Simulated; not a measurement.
The parent structure is Mg2Si (space group Fm-3m, No. 225).

```xyz
3
Lattice="0.0000 3.1698 3.1698 3.1698 0.0000 3.1698 3.1698 3.1698 0.0000" Properties=species:S:1:pos:R:3 pbc="T T T"
Si     0.0000     0.0000     0.0000
Mg     1.5849     1.5849     1.5849
Mg     4.7548     4.7548     4.7548
```

Cartesian axes are those of the cell as printed.

Computed with r2SCAN (PAW; 500 eV plane waves; no spin-orbit coupling), earlier PAW set.

Before the change:

| Item | Value |
|---|---|
| Electron mass | 0.56 mₑ along k, 0.19 mₑ across (at X) |
| Volume per atom | 21.23 Å³ |
| Band gap | 0.45 eV |

Now apply this change: uniaxial stress, 5 GPa tension along x; all other stress components relax to zero.

What does the calculation give for the mean lateral Poisson ratio, electron mass, volume per atom and band gap after the change?

The mean lateral Poisson ratio is 0.14; the electron mass becomes 0.21 mₑ along x, 0.54 mₑ along y, 0.19 mₑ along z (at X) (base: 0.56 mₑ along k, 0.19 mₑ across (at X)); the volume per atom grows by 0.67 Å³ (21.23 Å³ → 21.90 Å³); the band gap falls by 0.12 eV to 0.33 eV.

Load acts through the strain it causes; cell and atoms are relaxed under it. Masses are band curvatures over ±0.01 Å⁻¹ around the edge. Along k means along the line from Γ to the band edge. Stability under load was not tested beyond the relaxation.
